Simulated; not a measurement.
The work function (top / bottom face where they differ) in a series of structures.

Cell A: a stack of composition LiAg5F on the in-plane vectors of LiF (rock salt, Fm-3m) (100), but not a cut of that crystal, 7 atoms, square cell of 2.83 Å (8.0 Å²), symmetry P4mm, 11.1 Å thick under 16 Å of vacuum, so it may be strained; planes from bottom to top: Ag × 5 | LiF; a model cell; spin state with PBE: run without spin, k-point mesh 16×16×1.
```
CELL_PARAMETERS angstrom
      2.82877     0.00000     0.00000
      0.00000     2.82877     0.00000
      0.00000     0.00000    26.70213
ATOMIC_POSITIONS crystal
  Ag 0.00000 0.00000 0.29057
  Ag 0.50000 0.50000 0.36881
  Ag 0.00000 0.00000 0.44742
  Ag 0.50000 0.50000 0.52602
  Ag 0.00000 0.00000 0.60373
  F  0.00000 0.00000 0.70749
  Li 0.50000 0.50000 0.70465
```

Cell B: a stack of composition Li2Ag5F2 on the in-plane vectors of LiF (rock salt, Fm-3m) (100), but not a cut of that crystal, 9 atoms, square cell of 2.83 Å (8.0 Å²), symmetry P4mm, 13.2 Å thick under 16 Å of vacuum, so it may be strained; planes from bottom to top: Ag × 5 | LiF × 2; a model cell; spin state with PBE: run without spin, k-point mesh 16×16×1.
```yaml
crystal:
  lattice:
    - [2.82877, 0.00000, 0.00000]
    - [0.00000, 2.82877, 0.00000]
    - [0.00000, 0.00000, 28.68980]
  atoms:
    - { symbol: Ag, position: [0.00000, 0.00000, 0.26859] }
    - { symbol: Ag, position: [0.50000, 0.50000, 0.34140] }
    - { symbol: Ag, position: [0.00000, 0.00000, 0.41454] }
    - { symbol: Ag, position: [0.50000, 0.50000, 0.48767] }
    - { symbol: Ag, position: [0.00000, 0.00000, 0.55990] }
    - { symbol: F, position: [0.00000, 0.00000, 0.65620] }
    - { symbol: Li, position: [0.50000, 0.50000, 0.65710] }
    - { symbol: Li, position: [0.00000, 0.00000, 0.72509] }
    - { symbol: F, position: [0.50000, 0.50000, 0.72775] }
```

Plane-wave PAW calculations with the program, its default PAW set, cutoff 420 eV, 500 eV for r2SCAN. The structures are at rest with PBE+D3(BJ), within the held lattices; other levels are single points on them. Neutral cells; Fermi-Dirac smearing of at most 0.10 eV in the solids, energies taken to zero width. The lattices are those relaxed with PBE+D3(BJ) or held as stated, so at other levels the solids can be strained, which adds to the spread. No structure search was made; lower ones may exist. No correction for cell size. Spin-orbit coupling is left out. A dispersion term ran beside these levels; it doesn't touch the electrons. Vacuum level less Fermi level; the slabs are metallic.

Task: What does PBE give for the work function (top / bottom face where they differ) of each cell (eV)?

Result: 
```tsv
cell	PBE
A	3.61 / 4.26
B	3.45 / 4.26
```

With PBE the top face's value of A exceeds that of B by 0.16 eV.

Task: How do the other levels compare?

Result: 
| cell | r2SCAN |
|---|---|
| A | 3.51 / 4.20 |
| B | 3.34 / 4.20 |

With r2SCAN the top face's value of A exceeds that of B by 0.17 eV.
